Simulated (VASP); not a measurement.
ZnS: energy against strain

ZnS (zinc blende, F-43m, 19.492 Å³/atom and stress up to 0.27 GPa in the relaxed cell, cube axes along x, y and z) under a strain ε along a cube axis (axis z), the other axes held. r2SCAN in VASP (plane waves, PAW), 480 eV, 10×10×10 Γ-centred mesh, Gaussian smearing 0.05 eV; ions are relaxed, or left where forces stay under 0.02 eV/Å, within the symmetry of each cell.

Here s stands for strain and y for E less E0.

| strain (%) | E less E0 (meV/atom) |
|---|---|
| -1.50 | 1.98 |
| -1.00 | 0.98 |
| -0.50 | 0.33 |
| 0.00 | 0.00 |
| 0.50 | -0.01 |
| 1.00 | 0.30 |
| 1.50 | 0.92 |
| 3.00 | ? |

Taking a parabola for y over the 7 complete rows: Least squares gives y = -0.002 - 0.3486·s + 0.6448·s². Residuals (row less fit): 0.008, -0.011, -0.004, 0.002, 0.005, 0.006, -0.006; standard error 0.009 (degrees of freedom: 4). Twice the quadratic coefficient over the volume, 2 × 0.6448 meV × 10⁴ × 0.1602 / 19.492 Å³, is the elastic constant C11 = 106.0 ± 0.6 GPa (± standard error of the fit, which holds the terms cut off).

What does the fit predict for y at s = 3.00, and how far is the calculated value from it?

y = -0.002 - 0.3486 × 3.0 + 0.6448 × 3.0² = 4.755 meV/atom. The calculation gives 4.69 meV/atom, 0.065 meV/atom below the prediction (1.4 % of the range of y in the table). The row lies outside the fitted rows, so this is an extrapolation. From the scatter of the fitted rows alone, a prediction at this place has a standard error of 0.034 meV/atom, so the miss is 1.9 times that.

A polynomial of degree 3 through the 12 other runs of the series gives 4.63 there, about as far below the calculated value as the parabola lies above it. A cubic term thus has the right sign but overshoots, and this alone doesn't tell whether still higher terms or numerical scatter make up the rest. Rows are the converged runs of the series near zero and its far end; series whose fitted rows scatter by over a few per cent of the range, as at a crossing or softening among them, aren't shown in this form, nor equations of state whose B0' disagrees with the runs' pressures. Most that stay on the fit to the last digits aren't either.
